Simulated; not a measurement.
The parent structure is BN in the h-BN type structure (space group P6_3/mmc, No. 194; a = 2.5005 Å, c = 6.4117 Å).

Level of theory: PBEsol-D3(BJ) (PAW; 420 eV plane waves; no SOC).

One change was made to it. Results:

```csv
quantity,base,after
band gap,4.08 eV,zero
density,2.37 g/cm³,2.72 g/cm³
c/a ratio,2.564,1.999
```

### Question
Name the change that was made.
A. B → Al
B. B → Ru
C. B → P
D. N → Bi

### Answer
C, B → P. For comparison, the band gap in the other runs: B → Al gives 3.47 eV; N → Bi gives zero; B → Ru gives zero.

With Bi present, leaving out spin-orbit coupling can shift gaps and masses markedly. A substituted structure can be a hypothetical phase: it was relaxed in the symmetry of its start and not tested for stability. No spin polarisation for RuN. The D3 term's C6 switches between coordination references near this geometry, which can add small steps to energies.
